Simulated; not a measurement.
**Worked sum: formation energy of the neutral Au_i in Si (diamond, Fd-3m)**

Subject: the formation energy of the neutral Au_i in Si (diamond, Fd-3m). Reaction: 216 Si (diamond) + Au (fcc) → cell A.

A: a supercell of 216 sites of Si (diamond, Fd-3m) with Au off the lattice sites (10 Si at 2.51–2.80 Å); an odd number of electrons; spin state with PBE: no moments.

The program with PAW potentials; structures come from PBE relaxations, nuclei static, no net charge. The program runs with its default PAW set. Other levels take these structures. The lattices are those relaxed with PBE, so at other levels the solids can be strained, which adds to the spread. Larger cells are relaxed from a start prepared with the learned potential CHGNet till forces fall under 0.03 eV/Å, which some starts already meet. A dispersion term (D3(BJ), or D4 for r2SCAN) was computed beside these levels and is taken off wherever the name lacks it. The runs are scalar-relativistic, without spin-orbit coupling. Mesh and cell size may move defect energies by 0.1 eV or more.

Total energies of the cells in eV, at zero smearing width. They compare only within one column; the weights balance every element.

```tsv
cell	atoms	weight	PBE	PBE+D3(BJ)
A: Si:Au_i	217	+1	-150478.66001	-150545.89707
Si (diamond)	216	−1	-137331.84105	-137398.30107
Au (fcc)	1	−1	-13149.32848	-13149.95850
```

PBE: (-150478.66001) − (-137331.84105) − (-13149.32848) = 2.510 eV.

PBE+D3(BJ): (-150545.89707) − (-137398.30107) − (-13149.95850) = 2.362 eV.

What follows from the PBE value: With the reservoirs of the reaction as written, and without entropy terms or charged states, the share of sites that hold the defect in equilibrium is exp(−2.51 eV/k_BT) = 2.2×10^-13 at 1000 K.
